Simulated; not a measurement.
Pressure series in CsPbBr3

Consider CsPbBr₃ in the cubic perovskite structure (space group Pm-3m, No. 221; a = 5.872 Å).

Cell and atoms are relaxed at each pressure.

The values are results of PBEsol (PAW; 420 eV plane waves; scalar-relativistic without spin-orbit coupling), earlier PAW set, not measurements.

Computed cases, in order: pressure −2 GPa; pressure −1 GPa; 0 GPa (base); pressure 3 GPa; pressure 7 GPa; pressure 15 GPa; pressure 30 GPa; pressure 50 GPa; pressure 75 GPa.

### Question
Between which two neighbouring cases does the band gap open or close?

### Answer
Between pressure 7 GPa (0.37 eV) and pressure 15 GPa (zero). The whole series: pressure −2 GPa: 1.87 eV; pressure −1 GPa: 1.64 eV; 0 GPa (base): 1.44 eV; pressure 3 GPa: 0.93 eV; pressure 7 GPa: 0.37 eV; pressure 15 GPa: zero; pressure 30 GPa: zero; pressure 50 GPa: zero; pressure 75 GPa: zero.

The mesh was chosen for an insulator and is coarse for the gapless case. Spin-orbit coupling, missing from the scalar runs, can matter with Pb. Load acts through the strain it causes; cell and atoms are relaxed under it. Stability against distortions was not tested. Competing high-pressure phases were not computed. All final runs are without spin polarisation. Many cubic perovskites are stable only at high temperature; tilts and polar distortions were not tested. This is not the structure that CsPbBr3 has at room temperature and ambient pressure. The zero or small gap of CsPbBr3 under pressure 15 GPa, CsPbBr3 under pressure 30 GPa and CsPbBr3 under pressure 50 GPa can change with the level of theory.
